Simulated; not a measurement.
Ta on a Cu site (surface) in a 3x3 cell of the 1x1 (100) surface of fcc Cu

The numbers are results of PBE (plane waves to 420 eV, PAW), not measurements.

Set-up: 36 atoms, 5.3 Å thick at the start (thin: gaps and levels are the slab's own); mesh 4x4x1; 0.1 eV smearing; dipole correction on; 9 atoms held, the rest relaxed; start symmetry kept, larger cells not searched; no spin, no spin-orbit, no U.

The formation energy against fcc Cu, bcc Ta is 1.95 eV. The work function of the top face is 4.55 eV, the change of the work function comes out as 0.002 eV and the change of the step from the bottom to the top vacuum level, against the clean slab is -0.001 eV. The energy released by relaxation is 0.12 eV and the largest move of an atom is 0.12 Å, that of the Ta atom, outward.
